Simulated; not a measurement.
**Ir under a change: Li interstitial (started 1.94 Å from the nearest host atom)**

Base system: a 12-atom supercell of Ir in the fcc (Cu type) structure (space group Fm-3m, No. 225; a = 3.871 Å) at its relaxed geometry.

The change: one Li atom is added in an open site, starting 1.94 Å from the nearest host atom, atoms relaxed at fixed cell, starting from a slightly rattled geometry.

All numbers come from an electronic-structure code, PBE, PAW, cutoff 420 eV, without spin-orbit coupling, earlier PAW set. Settings: 7×5×7 k-points, 0.05 eV Fermi–Dirac smearing.

- Pressure = 20.2 GPa (base 0.0 GPa)
- Final site of the added atom = 6 Ir at 2.08 Å (octahedral)

Final structure:

```xyz
13
Lattice="0.0000 3.8705 3.8705 3.8705 -3.8705 3.8705 3.8705 3.8705 0.0000" Properties=species:S:1:pos:R:3 pbc="T T T"
Ir     0.0071     0.0038     0.0074
Ir     1.9423     1.9390     0.0072
Ir     1.9217     0.1441     1.9218
Ir     3.7371     1.9598     1.9217
Ir     3.8614     0.0202     3.8611
Ir     5.8339     1.9182     4.0185
Ir     0.0072     1.9393     1.9428
Ir     1.9422     3.8742     1.9430
Ir     1.9219     1.9596     3.7384
Ir     3.8944     3.8577     3.8941
Ir     4.0173     1.9185     5.8337
Ir     5.8337     3.7345     5.8338
Li     1.9417    -1.9312     1.9435
```

Cost of the whole job for the changed cell (relaxation, final SCF and bands): very roughly 27 core-minutes.

In so small a cell the defect repeats every few ångströms: this is an ordered compound, not a dilute defect. All final runs are without spin polarisation. An odd electron count without spin: LiIr12. The defect cell is not spin-polarised.
